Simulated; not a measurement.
Base system: GaAs in the zinc blende structure (space group F-43m, No. 216; a = 5.746 Å).

(Cell as relaxed with PBE.)

Levels (PAW, earlier PAW set): PBE (420 eV, without spin-orbit coupling); r2SCAN (500 eV, without spin-orbit coupling).

Each level relaxes its own structure.

```json
[
 {"base": "volume per atom", "PBE": "23.71 Å³", "r2SCAN": "22.73 Å³"},
 {"base": "lattice parameter a", "PBE": "5.746 Å", "r2SCAN": "5.666 Å"},
 {"base": "band gap", "PBE": "0.16 eV", "r2SCAN": "0.97 eV"}
]
```

The change: a hydrostatic pressure of 22.5 GPa.

```csv
quantity,PBE,r2SCAN
band gap,1.08 eV,1.34 eV
volume per atom,19.00 Å³,18.64 Å³
"hole mass (degenerate bands, along [100])","0.091, 0.28, 0.28 mₑ (at Γ)","0.11, 0.27, 0.27 mₑ (at Γ)"
shift of the gap caused by the change,+0.92 eV,+0.37 eV
```

PBE's band gap lies 0.26 eV below r2SCAN's; PBE's volume per atom lies 0.36 Å³ above r2SCAN's (1.9 %); PBE's shift of the gap caused by the change lies 0.55 eV above r2SCAN's. Neither level is exact; r2SCAN is the comparison here, not a measurement.

Load acts through the strain it causes; cell and atoms are relaxed under it. Effective masses come from finite differences of ±0.01 Å⁻¹. Stability against distortions was not tested. Measured, GaAs leaves this structure (for a Cmcm phase) near 15 GPa (room temperature; as listed in arXiv:1906.07825). The zero or small gap of GaAs can change with the level of theory.
